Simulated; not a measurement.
Subject: the energy of one form of GaAs over another. The value is E(A) − E(B), in meV per atom.

A: GaAs (rock salt, Fm-3m), 2 atoms in the cell; this is a structure built by hand that this text hasn't matched to a measured one, k-point mesh 12×12×12 on the run's own vectors.
```
GaAs
1.0
    0.00000     2.69670     2.69670
    2.69670     0.00000     2.69670
    2.69670     2.69670     0.00000
Ga As
1 1
Direct
  0.00000   0.00000   0.00000
  0.50000   0.50000   0.50000
```

B: GaAs (zinc blende, F-43m), 2 atoms in the cell, k-point mesh 10×10×10 on the run's own vectors.
```
CELL_PARAMETERS angstrom
      0.00000     2.87304     2.87304
      2.87304     0.00000     2.87304
      2.87304     2.87304     0.00000
ATOMIC_POSITIONS crystal
  Ga 0.00000 0.00000 0.00000
  As 0.75000 0.75000 0.75000
```

Plane-wave PAW calculations with the program, its PAW set soft_1, cutoff 420 eV. The structures are at rest with PBE. Neutral cells; Fermi-Dirac smearing of at most 0.05 eV in the solids, energies taken to zero width. A dispersion term (D3(BJ), or D4 for r2SCAN) was computed beside these levels and is taken off wherever the name lacks it. Space groups of crystals are read within 0.01 Å. No zero-point or thermal terms. No phonons were computed, so the higher form may be unstable once its symmetry is let go.

### Question
What value does PBE give?

### Answer
326 meV/atom for A less B, so GaAs (zinc blende, F-43m) (B) lies lower.
